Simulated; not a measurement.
# Mn on a Cu site (surface) in a 3x3 cell of the 1x1 (100) surface of fcc Cu

All values below come from PBE (plane waves to 420 eV, PAW).

Set-up: 36 atoms, 5.3 Å thick at the start (thin: gaps and levels are the slab's own); mesh 4x4x1; 0.1 eV smearing; dipole correction on; 9 atoms held, the rest relaxed; held to the start's symmetry, so lower structures may exist; spin-polarised, no spin-orbit, no U.

```yaml
formation energy against fcc Cu, fcc-type Mn, layered antiferromagnet: 0.46 eV
work_function_of_the_top_face: 4.47 eV
change_of_the_work_function: -0.079 eV
change_of_the_step_from_the_bottom_to_the_top_vacuum_level_against_the_clean_slab: -0.090 eV
energy_released_by_relaxation: 0.068 eV
magnetic_moment_of_the_cell: 4.60 μB
outward_move_of_the_Mn_atom_from_the_Cu_site: 0.17 Å
```
